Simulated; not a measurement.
Results of HSE06 form with 10 % exact exchange (PAW) for BeS (model structure, started from the rocksalt type, Fm-3m, No. 225, 2 atoms in the cell).

Settings: plane-wave cutoff 460 eV, 10×10×10 k mesh, Fermi–Dirac smearing 0.01 eV, scalar-relativistic PAW data made under PBE.

Cell (relaxed with PBEsol):

```xyz
2
Lattice="0.0000 2.2949 2.2949 2.2949 0.0000 2.2949 2.2949 2.2949 0.0000" Properties=species:S:1:pos:R:3 pbc="T T T"
S      0.0000     0.0000     0.0000
Be     2.2949     2.2949     2.2949
```

**Question.** Give the computed band gap, smallest direct gap on the k points sampled and Γ–Γ gap.

**Answer.** 
- band gap: 1.28 eV (indirect)
- smallest direct gap on the k points sampled: 4.71 eV
- Γ–Γ gap: 6.40 eV

Note: the relaxation could raise the start's symmetry but not lower it, so the cell can be a saddle point; cell and atoms aren't relaxed at this level (pressure 2.3 GPa).

The computed numbers hold no vibrational or temperature effects.

A model structure was made by putting elements into a prototype or built by hand; it is no filed structure, need not be a known phase, and can be a saddle point held by its symmetry.
